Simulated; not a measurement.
Structures of equal composition on the (110) surface of silicon: Ge on one of 2 surface atoms, no caps; Ge on one of 2 atoms of the third shell, no caps; Ge on one of 2 atoms under the surface, no caps. The slabs share one bottom face, and each structure is named by its start. These are constructed structures in small cells; real faces may alloy, dewet or reconstruct in larger ones, and not all known structures of the face are among them. Slabs of about 16 Å, Fermi-Dirac smearing of 0.025 eV. Bottom of the slabs: built like the top, H on every dangling bond, free. Relaxed from the named starts with such symmetry as they have, on meshes of like density; energies extrapolated to zero smearing; spin only where a row says so; no spin-orbit coupling, no U. Brackets mark spin-polarised runs, whose order is one that fits the cell. Where a second, spin-polarised start was run, the lower counts.

Computed with PBE (plane waves to 420 eV, PAW).

Task: Rank these by energy per 1x1 cell (lowest first), as PBE gives it.

Result: Ge on one of 2 surface atoms, no caps (0.000 eV, no gap on the mesh), Ge on one of 2 atoms of the third shell, no caps (0.324 eV (like top atoms buckled by 0.7 Å), gap of 0.03 eV on the mesh), Ge on one of 2 atoms under the surface, no caps (0.336 eV (like top atoms buckled by 0.8 Å), no gap on the mesh). The last two are nearly level, and their top atoms buckle in opposite directions. Only one direction was run for each, so their order isn't settled.
